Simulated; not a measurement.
```yaml
crystal:
  lattice:
    - [11.06912, 0.00002, 0.00005]
    - [0.00002, 11.06956, -0.00026]
    - [0.00005, -0.00026, 11.06901]
  atoms:
    - { symbol: Ga, position: [0.50094, 0.99995, 0.99986] }
    - { symbol: Ga, position: [0.74956, 0.25074, 0.99995] }
    - { symbol: Ga, position: [0.74930, 0.00705, 0.24945] }
    - { symbol: Ga, position: [0.00389, 0.00346, 0.99614] }
    - { symbol: Ga, position: [0.25053, 0.25104, 0.99954] }
    - { symbol: Ga, position: [0.49942, 0.49894, 0.99942] }
    - { symbol: Ga, position: [0.74616, 0.74657, 0.99608] }
    - { symbol: Ga, position: [0.25342, 0.00340, 0.24641] }
    - { symbol: Ga, position: [0.50053, 0.25129, 0.24947] }
    - { symbol: Ga, position: [0.74948, 0.49915, 0.24998] }
    - { symbol: Ga, position: [0.49640, 0.00342, 0.50381] }
    - { symbol: Ga, position: [0.74922, 0.25127, 0.50064] }
    - { symbol: Ga, position: [0.74927, 0.99997, 0.75058] }
    - { symbol: Ga, position: [0.99991, 0.49984, 0.99996] }
    - { symbol: Ga, position: [0.24957, 0.74947, 0.99989] }
    - { symbol: Ga, position: [0.00061, 0.25085, 0.24981] }
    - { symbol: Ga, position: [0.25007, 0.49934, 0.24943] }
    - { symbol: Ga, position: [0.49662, 0.74666, 0.24661] }
    - { symbol: Ga, position: [0.99302, 0.00004, 0.50012] }
    - { symbol: Ga, position: [0.25288, 0.25406, 0.49662] }
    - { symbol: Ga, position: [0.50103, 0.49990, 0.49997] }
    - { symbol: Ga, position: [0.75275, 0.74601, 0.50351] }
    - { symbol: Ga, position: [0.25348, 0.99657, 0.75355] }
    - { symbol: Ga, position: [0.50011, 0.25047, 0.75048] }
    - { symbol: Ga, position: [0.74947, 0.49949, 0.75006] }
    - { symbol: Ga, position: [0.00014, 0.74252, 0.24966] }
    - { symbol: Ga, position: [0.00063, 0.49885, 0.50063] }
    - { symbol: Ga, position: [0.25368, 0.74646, 0.50388] }
    - { symbol: Ga, position: [0.99663, 0.25431, 0.75329] }
    - { symbol: Ga, position: [0.25001, 0.49963, 0.75053] }
    - { symbol: Ga, position: [0.50056, 0.74943, 0.75017] }
    - { symbol: Ga, position: [0.00056, 0.74991, 0.75053] }
    - { symbol: P, position: [0.62392, 0.12726, 0.12379] }
    - { symbol: P, position: [0.87494, 0.37508, 0.12485] }
    - { symbol: P, position: [0.87394, 0.12830, 0.37503] }
    - { symbol: P, position: [0.12607, 0.12717, 0.12385] }
    - { symbol: P, position: [0.37507, 0.37507, 0.12477] }
    - { symbol: P, position: [0.62394, 0.62282, 0.12388] }
    - { symbol: As, position: [0.87496, 0.87494, 0.12308] }
    - { symbol: P, position: [0.37608, 0.12715, 0.37403] }
    - { symbol: P, position: [0.62491, 0.37513, 0.37501] }
    - { symbol: P, position: [0.87491, 0.62172, 0.37605] }
    - { symbol: P, position: [0.62487, 0.12614, 0.62613] }
    - { symbol: P, position: [0.87398, 0.37600, 0.62522] }
    - { symbol: P, position: [0.87401, 0.12617, 0.87501] }
    - { symbol: P, position: [0.12602, 0.62280, 0.12386] }
    - { symbol: P, position: [0.37508, 0.87493, 0.12294] }
    - { symbol: P, position: [0.12513, 0.37602, 0.37404] }
    - { symbol: P, position: [0.37508, 0.62292, 0.37499] }
    - { symbol: As, position: [0.62405, 0.87487, 0.37589] }
    - { symbol: As, position: [0.12515, 0.12608, 0.62604] }
    - { symbol: P, position: [0.37602, 0.37602, 0.62513] }
    - { symbol: P, position: [0.62493, 0.62378, 0.62610] }
    - { symbol: P, position: [0.87390, 0.87392, 0.62711] }
    - { symbol: P, position: [0.37606, 0.12518, 0.87593] }
    - { symbol: P, position: [0.62488, 0.37505, 0.87497] }
    - { symbol: P, position: [0.87491, 0.62386, 0.87406] }
    - { symbol: As, position: [0.12603, 0.87413, 0.37504] }
    - { symbol: P, position: [0.12512, 0.62382, 0.62614] }
    - { symbol: P, position: [0.37611, 0.87395, 0.62700] }
    - { symbol: P, position: [0.12504, 0.37602, 0.87588] }
    - { symbol: P, position: [0.37503, 0.62476, 0.87499] }
    - { symbol: P, position: [0.62402, 0.87486, 0.87413] }
    - { symbol: P, position: [0.12600, 0.87401, 0.87505] }
```

The mixing enthalpy is taken against the end members in the zinc blende type, relaxed in the same cell and mesh.

These are PBE (plane waves to 420 eV, PAW) values and carry that method's errors. No spin–orbit coupling; PBE gaps are too small against experiment. Its k-point mesh 2×2×2 shifted by 0.5, 0.5, 0.5, Fermi–Dirac width 0.01 eV.

Question: Give the composition and order of this alloy cell, and its volume, bond lengths, mixing enthalpy and gap.

Answer: A 64-atom cell of Ga(P,As) started in the zinc blende structure, site fractions P 0.875, As 0.125, short-range order 0.00 among the nearest mixed sites of the first mixed sublattice (0 is random, a negative value favours unlike neighbours), space group P1 at the end.
| Quantity | Result |
|---|---|
| volume per atom | 21.19 Å³ |
| Ga–P bonds (within 1.22 times the sum of covalent radii) | 2.388 Å on average, from 2.373 to 2.399 (112) |
| As–Ga bonds (within 1.22 times the sum of covalent radii) | 2.457 Å on average, from 2.448 to 2.463 (16) |
| mixing enthalpy per site of the mixed sublattice | 6 meV |
| departure of the mean lattice parameter from Vegard's line | under 0.15 %, inside the noise of the relaxations |
| PBE gap over the mesh and listed points off it | 1.37 eV |
